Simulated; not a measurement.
**FeS2, point defects**

Take a 24-atom supercell of FeS$_{2}$ (space group Pnnm, No. 58; non-magnetic) at its relaxed geometry as the base.

```
CELL_PARAMETERS angstrom
      4.36748    -5.33315     0.00000
      4.36748     5.33315     0.00000
     -4.36748     0.00000     6.68882
ATOMIC_POSITIONS crystal
  Fe 0.12500 0.62500 0.25000
  Fe 0.37500 0.87500 0.75000
  Fe 0.62500 0.12500 0.25000
  Fe 0.87500 0.37500 0.75000
  Fe 0.00000 0.00000 0.00000
  Fe 0.25000 0.25000 0.50000
  Fe 0.50000 0.50000 0.00000
  Fe 0.75000 0.75000 0.50000
  S  0.04138 0.91580 0.25000
  S  0.29138 0.16580 0.75000
  S  0.54138 0.41580 0.25000
  S  0.79138 0.66580 0.75000
  S  0.79080 0.41638 0.00000
  S  0.04080 0.66638 0.50000
  S  0.29080 0.91638 0.00000
  S  0.54080 0.16638 0.50000
  S  0.20920 0.58362 0.00000
  S  0.45920 0.83362 0.50000
  S  0.70920 0.08362 0.00000
  S  0.95920 0.33362 0.50000
  S  0.20862 0.33420 0.25000
  S  0.45862 0.58420 0.75000
  S  0.70862 0.83420 0.25000
  S  0.95862 0.08420 0.75000
```

One neutral defect a cell, atoms relaxed at fixed cell.

Calculations: PBEsol, PAW, 420 eV (scalar-relativistic without spin-orbit coupling).

| variant | gap of the supercell | pressure | largest displacement of a host atom from its site in the perfect cell |
|---|---|---|---|
| perfect supercell | 0.96 eV | 0.0 GPa | – |
| Li interstitial (started 2.02 Å from the nearest host atom) | zero | 5.9 GPa | 0.14 Å |
| Te on a S site | 0.77 eV | 6.5 GPa | 0.16 Å |
| Hg on a Fe site | 0.09 eV | 12.3 GPa | 0.27 Å |
| S vacancy | zero | -1.7 GPa | 0.21 Å |

The magnetic state is the one reached from the starting moments; the real material's order can differ, and small cells can't hold many antiferromagnetic ones. In so small a cell the defect repeats every few ångströms: this is an ordered compound, not a dilute defect. A case with no gap was solved on a k-mesh chosen for an insulator, which is coarse for it. With Hg and Te present, leaving out spin-orbit coupling can change the band edges. Starting moments died away, wholly or in part, for Li interstitial (started 2.02 Å from the nearest host atom), the base, Te on a S site and Hg on a Fe site and more; another magnetic solution may exist. Spin-polarised in the final run: Li interstitial (started 2.02 Å from the nearest host atom), Te on a S site, Hg on a Fe site and S vacancy; the other runs are not.
